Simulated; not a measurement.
## Band gap of 1T (CdI2-type) MgI2 at several levels of theory

No measured gap is given here.

| level (code) | value (eV) | cell (Å³/atom) |
|---|---|---|
| LDA+SOC | (withheld) | 34.18 |
| PBE+SOC | 3.16 (indirect) | 34.18 |
| PBEsol+SOC | 3.10 (indirect) | 34.18 |
| RPBE | 3.64 | 34.18 |
| PBE-D3(BJ) | 3.52 | 33.54 |
| rVV10 | 3.25 | 34.62 |
| r²SCAN+SOC | 3.78 (indirect) | 34.18 |
| PBE0 | (withheld) | 34.18 |
| r²SCAN0 | 5.53 | 34.18 |
| Hartree–Fock | (withheld) | 34.18 |
| G0W0@PBEsol+SOC | 4.93 ± 0.02 | 34.18 |

### Question
Some entries are withheld; supply them.

### Answer

- LDA+SOC, value (eV): 2.98 (indirect)
- PBE0, value (eV): 5.15
- Hartree–Fock, value (eV): 10.50

Computed values are for a static lattice. Spin–orbit coupling is included only where a level's name says +SOC; with heavier elements it mostly lowers gaps and can invert bands.  A ± on a computed value is a rough bar: the spread of its extrapolation, a floor set from checks against published values, or a statistical error. PBE-D3(BJ), rVV10: the gap is read on the k mesh or supercell of the run alone and can be too large. Values are at the measured cell; PBE-D3(BJ) at the level's own equilibrium cell; rVV10 at the level's own equilibrium cell. Cutoffs and k meshes differ between the levels. The program's density-functional and Hartree–Fock values are scalar-relativistic unless marked +SOC, with PAW data made under PBE.
